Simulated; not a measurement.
H interstitial in rock-salt LiF: one set of geometries, relaxed with PBE, evaluated (PAW, plane waves to 420 eV, 500 eV under r2SCAN) with PBE, r2SCAN.

Set-up: 64-site cell; 2×2×2 shifted k-points; start: void with 4F4Li nearest; charged states image-corrected; energies good to tenths of an eV; flagged in the runs: a doubtful potential alignment.

| quantity | PBE | r2SCAN |
|---|---|---|
| host gap (eV) | 8.83 | 9.79 |
| ε(+1/0) above the VBM (eV), not thermodynamic with PBE or r2SCAN | 5.81 | 6.19 |
| ε(0/−1) above the VBM (eV), not thermodynamic with PBE or r2SCAN | 4.85 | 5.37 |
| neutral formation energy against H2 molecule in a box (eV) | 3.62 | 3.57 |
| largest moment on one atom at charge 0 (μB) | 0.54 | 0.58 |

PBE narrows the gap by 0.96 eV against r2SCAN, the highest level run, and puts the levels 0.45 eV lower above the valence-band maximum on average.

The program is an electronic-structure code.
